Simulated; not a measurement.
CaZrF6: pressure series

The reference is CaZrF$_{6}$ (space group Fm-3m, No. 225; a = 8.511 Å; a cell from a computed database, its experimental status unchecked).

Cell and atoms are relaxed at each pressure.

All numbers come from PBEsol (PAW, no spin-orbit coupling).

```
variant           width of the top valence band  band gap     density
----------------  -----------------------------  --------  ----------
base                                    0.17 eV   7.01 eV  2.64 g/cm³
pressure −2 GPa                         0.15 eV   6.92 eV         [?]
pressure −1 GPa                         0.16 eV   6.96 eV  2.60 g/cm³
pressure 0.3 GPa                        0.17 eV   7.02 eV  2.66 g/cm³
pressure 0.7 GPa                        0.18 eV   7.04 eV  2.67 g/cm³
pressure 1.5 GPa                        0.18 eV       [?]  2.71 g/cm³
pressure 3 GPa                          0.19 eV   7.14 eV  2.76 g/cm³
pressure 5 GPa                          0.20 eV   7.22 eV  2.83 g/cm³
pressure 7.5 GPa                        0.21 eV   7.31 eV  2.91 g/cm³
pressure 10 GPa                         0.23 eV       [?]  2.98 g/cm³
```

Some entries are withheld; estimate them.


- pressure −2 GPa, density: 2.55 g/cm³
- pressure 1.5 GPa, band gap: 7.08 eV
- pressure 10 GPa, band gap: 7.39 eV

Load acts through the strain it causes; cell and atoms are relaxed under it. Whether these cells are dynamically stable was not tested. No other phases were tried under pressure.
